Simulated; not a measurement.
## Cs: thickness series

Consider Cs in the fcc (Cu type) structure (space group Fm-3m, No. 225).

```yaml
crystal:
  lattice:
    - [0.00000, 3.78859, 3.78859]
    - [3.78859, 0.00000, 3.78859]
    - [3.78859, 3.78859, 0.00000]
  atoms:
    - { symbol: Cs, position: [0.00000, 0.00000, 0.00000] }
```

Cartesian axes are those of the cell as printed.

Free-standing slabs (1 atom(s) a layer) normal to [111] with 15 Å of vacuum; in-plane cell held at bulk.

Calculations: PBEsol, no spin-orbit coupling.

Notes on the quantities. layer's space group: with vacuum.

| change | thickness between the outermost nuclei | layer's space group |
|---|---|---|
| 1 layer | – | P6/mmm (No. 191) |
| 2 layers | 4.37 Å | P-3m1 (No. 164) |
| 3 layers | 8.75 Å | P-3m1 (No. 164) |
| 4 layers | 13.12 Å | P-3m1 (No. 164) |
| 5 layers | 17.50 Å | P-3m1 (No. 164) |
| 6 layers | 21.87 Å | P-3m1 (No. 164) |
| 7 layers | 26.25 Å | P-3m1 (No. 164) |

No phonon test of stability was made. The final runs are not spin-polarised. This is not the structure that Cs has at room temperature and ambient pressure.
